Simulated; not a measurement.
Start of a relaxation of hcp Sc (0 0 1) on zinc-blende AlAs (0 0 1) (film strained to the substrate, started from cuts of the bulks and a machine-learned relaxation; slabs Al15As18 and Sc20, which can lie off the formulas), prepared with a machine-learned potential:

```
CELL_PARAMETERS angstrom
      5.72861     0.00000    -0.00121
      2.86431     8.59292    -0.00195
      2.14262     2.14327    25.75686
ATOMIC_POSITIONS crystal
  Al 0.94195 0.94954 0.20021
  Al 0.27112 0.28568 0.19872
  Al 0.60093 0.61768 0.20010
  Al 0.48222 0.97181 0.09235
  Al 0.79728 0.31708 0.08418
  Al 0.10314 0.65237 0.08779
  Al 0.88574 0.89314 0.42491
  Al 0.22141 0.22968 0.42293
  Al 0.54894 0.56240 0.42318
  Al 0.41315 0.92366 0.31232
  Al 0.74728 0.25543 0.31101
  Al 0.07603 0.58960 0.31166
  Al 0.36086 0.86372 0.53879
  Al 0.70592 0.21090 0.53086
  Al 0.00914 0.52893 0.53707
  As 0.62787 0.13460 0.14388
  As 0.94311 0.46411 0.14322
  As 0.28237 0.79397 0.14253
  As 0.17089 0.15664 0.03402
  As 0.44409 0.47895 0.03106
  As 0.79503 0.82929 0.02727
  As 0.57085 0.07524 0.36816
  As 0.89672 0.40822 0.36757
  As 0.22870 0.74289 0.36765
  As 0.09757 0.10266 0.25521
  As 0.42216 0.43607 0.25574
  As 0.75616 0.77034 0.25567
  As 0.53224 0.02747 0.58832
  As 0.82920 0.34911 0.59711
  As 0.13011 0.70600 0.59401
  As 0.05110 0.04518 0.47936
  As 0.36287 0.38611 0.48066
  As 0.69798 0.71322 0.48091
  Sc 0.56968 0.21098 0.66287
  Sc 0.03817 0.44952 0.66379
  Sc 0.46925 0.59619 0.66017
  Sc 0.77300 0.82814 0.66510
  Sc 0.14223 0.03047 0.64742
  Sc 0.92793 0.20455 0.75699
  Sc 0.33364 0.40166 0.76529
  Sc 0.73889 0.59889 0.76582
  Sc 0.14027 0.79995 0.75670
  Sc 0.51512 0.00005 0.76343
  Sc 0.56479 0.17675 0.85951
  Sc 0.95077 0.36901 0.86482
  Sc 0.36748 0.58065 0.85985
  Sc 0.76633 0.78293 0.86191
  Sc 0.14542 0.98594 0.86095
  Sc 0.84175 0.14219 0.97316
  Sc 0.28836 0.35188 0.95762
  Sc 0.73735 0.57432 0.96597
  Sc 0.15458 0.73479 0.96015
  Sc 0.45640 0.96833 0.96003
```

Computed with PBE (plane waves to 420 eV, PAW). No spin–orbit coupling; the runs are not spin-polarised. Its k-point mesh 5×3×1, Fermi–Dirac width 0.05 eV.

Held fixed: cell quantities a, b, gamma; free forces relaxed under 0.04 eV/Å.

Q: What does it relax into, and how much energy is released?

A: The energy falls by 0.965 eV, and the end has space group P1.

```
CELL_PARAMETERS angstrom
      5.72860     0.00003    -0.01384
      2.86436     8.59281     0.03993
      2.08592     2.28774    25.96391
ATOMIC_POSITIONS crystal
  Al 0.92483 0.95466 0.20179
  Al 0.25817 0.28703 0.20025
  Al 0.58884 0.61842 0.20197
  Al 0.45349 0.98195 0.09282
  Al 0.78206 0.31952 0.08773
  Al 0.10569 0.65406 0.09275
  Al 0.87702 0.88957 0.42316
  Al 0.21344 0.22318 0.42149
  Al 0.54147 0.55934 0.42146
  Al 0.40106 0.92211 0.31182
  Al 0.73505 0.25529 0.31163
  Al 0.06613 0.58872 0.31160
  Al 0.35132 0.85963 0.53571
  Al 0.69395 0.19541 0.53032
  Al 0.01897 0.52329 0.53084
  As 0.60901 0.13758 0.14557
  As 0.92967 0.46845 0.14581
  As 0.26905 0.80197 0.14711
  As 0.15092 0.16469 0.03501
  As 0.42799 0.49992 0.03490
  As 0.79132 0.83291 0.03468
  As 0.55923 0.07184 0.36689
  As 0.88868 0.40666 0.36701
  As 0.21929 0.74070 0.36668
  As 0.08150 0.10544 0.25647
  As 0.41063 0.43640 0.25670
  As 0.74510 0.77117 0.25633
  As 0.53125 0.01440 0.58845
  As 0.85599 0.33647 0.58851
  As 0.14214 0.67967 0.58857
  As 0.04010 0.03986 0.47725
  As 0.36727 0.37559 0.47619
  As 0.69145 0.70870 0.47816
  Sc 0.59838 0.22525 0.66271
  Sc 0.02597 0.44780 0.66310
  Sc 0.44477 0.61569 0.66570
  Sc 0.81814 0.82977 0.66403
  Sc 0.18205 0.05066 0.66251
  Sc 0.93063 0.20938 0.76347
  Sc 0.33961 0.40315 0.76192
  Sc 0.74985 0.60404 0.76342
  Sc 0.14453 0.80648 0.76051
  Sc 0.53362 0.00464 0.76392
  Sc 0.57281 0.17766 0.86098
  Sc 0.97846 0.37499 0.86279
  Sc 0.38425 0.57902 0.85850
  Sc 0.78367 0.78231 0.86041
  Sc 0.17906 0.97512 0.86142
  Sc 0.89352 0.12942 0.95940
  Sc 0.30980 0.34982 0.95971
  Sc 0.72437 0.56449 0.95948
  Sc 0.13165 0.74018 0.96035
  Sc 0.47836 0.96445 0.96003
```
